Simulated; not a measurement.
Consider GaAgSe2 in the chalcopyrite structure (space group I-42d, No. 122; a = 5.917 Å, c = 11.103 Å).

Computed with DFT with PBEsol, PAW potentials and a 420 eV plane-wave cutoff, scalar-relativistic without spin-orbit coupling.

One change was made to it. Results:

The band gap changes from 0.23 eV to zero; the shortest interatomic distance decreases by 0.120 Å to 2.306 Å; the density goes up by 5.45 g/cm³ to 11.18 g/cm³; the c/a ratio falls by 1.106 (1.877 → 0.771).

What was done to the base?
A) pressure 7 GPa
B) pressure 100 GPa
C) pressure 30 GPa

B, pressure 100 GPa. For comparison, the shortest interatomic distance in the other runs: pressure 30 GPa gives 2.507 Å; pressure 7 GPa gives 2.357 Å.

The mesh was chosen for an insulator and is coarse for the gapless case. From pressure 30 GPa on, the axis ratios lie over 15 % from the base's, so the cell there is far from its starting form. Load acts through the strain it causes; cell and atoms are relaxed under it. No phonon test of stability was made. Competing high-pressure phases were not computed. All final runs are without spin polarisation. Along this pressure series the structure jumps between pressure 15 GPa and pressure 30 GPa; cells beyond that are another form of it. A zero or small gap of GaAgSe2 can be the functional's error rather than a property of the material.
